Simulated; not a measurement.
For rutile RuO₂, RPBE (plane waves, PAW) gives:

```
Quantity                               Value
------------------------------  ------------
equilibrium lattice constant a       4.562 Å
lattice parameter c                  3.132 Å
bulk modulus B0                      232 GPa
cohesive energy                 4.78 eV/atom
```

What does r²SCAN-D4 (plane waves, PAW) give for the same quantities?


- lattice constant a: 4.470 Å (decreases by 2.0 %)
- lattice parameter c: 3.104 Å (falls by 0.9 %)
- bulk modulus: 284 GPa (grows by 22 %)
- cohesive energy: 5.27 eV/atom (grows by 0.49 eV/atom)

For comparison: lattice constant a 4.497 Å (measured, room temperature, no zero-point or thermal correction; as tabulated in Hiroi (2015), arXiv:1503.02262); lattice parameter c 3.105 Å (measured, room temperature, not corrected to a static lattice; as tabulated in Hiroi (2015), arXiv:1503.02262); bulk modulus 270 GPa (measured, room temperature, no zero-point or thermal correction; as tabulated in LI and ZENG (2008), arXiv:0807.3251).

Changes are worked out from the printed values.

Unless a cell is named, each level is at its own relaxed cell (RPBE 10.87, r²SCAN-D4 10.34 Å³/atom).

The crystal itself was run without spin with RPBE, r²SCAN-D4; a magnetic state was not tried in these runs. The cohesive energies refer to spin-polarised free atoms, with the Ru atom at 2 μB under RPBE but at 4 μB under r²SCAN (the real atom's ground state is a quintet, 4 μB), so their change also holds this difference in the atom's state.

The program's density-functional and Hartree–Fock values are scalar-relativistic unless marked +SOC, with PAW data made under PBE.
